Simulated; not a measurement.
(Ga,In)P: Ga$_{5}$In$_{3}$P$_{8}$

A 32-atom cell of (Ga,In)P started in the zinc blende structure, site fractions Ga 0.625, In 0.375, short-range order -0.02 in the first shell of the mixed sites (0 is random, a negative value favours unlike neighbours), space group P1 at the end.

The mixing enthalpy is taken against the end members in the zinc blende type, relaxed in the same cell and mesh.

These are PBE (plane waves to 420 eV, PAW) values and carry that method's errors. No spin–orbit coupling; PBE gaps are too small against experiment. Its k-point mesh 3×3×3, Fermi–Dirac width 0.01 eV.

* **volume per atom**: 22.84 Å³
* **Ga–P bonds**: 2.404 Å on average, from 2.369 to 2.440 (40)
* **In–P bonds**: 2.553 Å on average, from 2.521 to 2.581 (24)
* **mixing enthalpy per site of the mixed sublattice**: 36 meV
* **departure of the mean lattice parameter from Vegard's line**: under 0.15 %, inside the noise of the relaxations
* **PBE gap over the mesh and listed points off it**: 1.00 eV

```xyz
32
Lattice="-5.6737 5.6725 5.6719 5.6772 -5.6735 5.6763 5.6737 5.6735 -5.6729" Properties=species:S:1:pos:R:3 pbc="T T T"
In     5.6288     2.8111    -2.8534
In     5.7224     0.0256    -0.0238
In     5.7243    -2.8635     2.9095
Ga     2.8437     5.7110    -2.8613
Ga    -0.0622     0.0313    -0.0349
Ga     2.7797     2.8617     0.0199
In     2.8391     0.0755     2.8648
Ga     5.6784     2.8638     2.8699
Ga     2.8798    -2.8618     5.7497
Ga     0.0183     5.6560     0.0306
Ga     0.0017     2.8506     2.7595
Ga     2.8315     5.5799     2.8649
In     0.0027    -0.0245     5.6980
Ga     2.8982     2.8587     5.6500
Ga    -2.8429     5.6676     2.8103
In    -2.8888     2.8115     5.5985
P      1.5081    -1.5271     4.3329
P      7.1438     1.5086     1.5146
P      1.5020     4.3630    -1.3499
P     -1.3750     1.4174     4.0905
P      1.3172     1.4762     1.3206
P      4.1907     4.1546     1.4929
P      4.3815     1.4912     4.3523
P     -4.3552     4.3668     4.1737
P     -1.4068     4.2697     1.4183
P      1.4342     6.9238     1.4452
P      1.4678     4.1366     4.1847
P      4.1508    -4.3295     4.3128
P      1.5815     1.4374     7.0697
P      4.1896     4.3448    -4.3283
P      4.0800     1.4186    -1.3973
P      4.2612    -1.4370     1.4194
```
